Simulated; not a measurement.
Input:

```
AsB
1.0
    3.40772     0.00000     0.00000
    0.00000     3.40772     0.00000
    1.70386     1.70386     2.40963
B As
1 1
Direct
  0.75000   0.25000   0.50000
  0.00000   0.00000   0.00000
```

Space group of this cell: F-43m, zinc blende. The cell is taken as given; by r2SCAN its mean pressure is -3.0 GPa.

The current runs along the normal of the first two printed vectors, the (001) plane. All runs by the program, plane waves and PAW, without spin-orbit coupling; the base is r2SCAN.

```json
[
 {"run": "base", "mean pressure (GPa)": "-3.0", "gap (eV)": "1.41", "mid-gap κ (1/Å)": "0.175"},
 {"run": "all lengths scaled by 0.98", "mean pressure (GPa)": "5.9", "gap (eV)": "(withheld)", "mid-gap κ (1/Å)": "(withheld)"},
 {"run": "all lengths scaled by 1.02", "mean pressure (GPa)": "-9.7", "gap (eV)": "1.47", "mid-gap κ (1/Å)": "0.168"},
 {"run": "lengths across the current scaled by 0.98, ions clamped", "mean pressure (GPa)": "2.7", "gap (eV)": "(withheld)", "mid-gap κ (1/Å)": "(withheld)"},
 {"run": "lengths across the current scaled by 1.02, ions clamped", "mean pressure (GPa)": "-7.7", "gap (eV)": "(withheld)", "mid-gap κ (1/Å)": "(withheld)"},
 {"run": "lengths along the current scaled by 0.97, ions clamped", "mean pressure (GPa)": "1.2", "gap (eV)": "0.90", "mid-gap κ (1/Å)": "0.153"},
 {"run": "lengths along the current scaled by 1.03, ions clamped", "mean pressure (GPa)": "-6.5", "gap (eV)": "1.21", "mid-gap κ (1/Å)": "0.163"}
]
```

What belongs in the gaps?


- all lengths scaled by 0.98, gap (eV): 1.34
- all lengths scaled by 0.98, mid-gap κ (1/Å): 0.170
- lengths across the current scaled by 0.98, ions clamped, gap (eV): 1.20
- lengths across the current scaled by 0.98, ions clamped, mid-gap κ (1/Å): 0.160
- lengths across the current scaled by 1.02, ions clamped, gap (eV): 1.15
- lengths across the current scaled by 1.02, ions clamped, mid-gap κ (1/Å): 0.156
